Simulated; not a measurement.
Band-edge transport in semiconductors and insulators: PbI₂ (P-3m1) under several functionals (unnamed code with spin-orbit coupling). The PBE cell:

```cif
data_I2Pb
_chemical_formula_sum 'Pb1 I2'
_space_group_name_H-M_alt 'P 1'
_space_group_IT_number 1
_cell_length_a 4.55851
_cell_length_b 4.55851
_cell_length_c 6.97279
_cell_angle_alpha 90.000
_cell_angle_beta 90.000
_cell_angle_gamma 120.000
loop_
_space_group_symop_operation_xyz
  'x, y, z'
loop_
_atom_site_label
_atom_site_type_symbol
_atom_site_fract_x
_atom_site_fract_y
_atom_site_fract_z
_atom_site_occupancy
Pb1 Pb 0.00000 0.00000 0.00000 1
I1 I 0.66667 0.33333 0.72905 1
I2 I 0.33333 0.66667 0.27095 1
```

```
Functional  cell relaxed with  volume (Å³/atom)  band gap  electron conductivity mass  hole conductivity mass  Seebeck coefficient, n-type 1e19 cm⁻³
----------  -----------------  ----------------  --------  --------------------------  ----------------------  -------------------------------------
PBE                  PBE+d3bj             41.83   1.38 eV                     0.34 mₑ                 0.64 mₑ                              -193 μV/K
PBEsol            PBEsol+d3bj             38.34   1.14 eV                     0.26 mₑ                 0.37 mₑ                              -163 μV/K
r2SCAN              r2SCAN+d4             43.43       [?]                         [?]                     [?]                                    [?]
```

Task: Given the cheaper levels, estimate the r2SCAN row.

Result: 
- r2SCAN, band gap: 1.80 eV
- r2SCAN, electron conductivity mass: 0.41 mₑ
- r2SCAN, hole conductivity mass: 1.03 mₑ
- r2SCAN, Seebeck coefficient, n-type 1e19 cm⁻³: -220 μV/K

For the band gap, PBE gives 1.38 eV and r2SCAN 1.80 eV: PBE lies 24 % below.

The PBE and r2SCAN rows stand on cells whose volumes differ by 3.7 %, so the difference holds the effect of the cell as well as that of the functional.

Masses are for dilute carriers at 300 K, harmonic means over directions unless an axis is named. Seebeck coefficients are for the stated density at 300 K, with one relaxation time for all states and whether or not that doping can be reached.
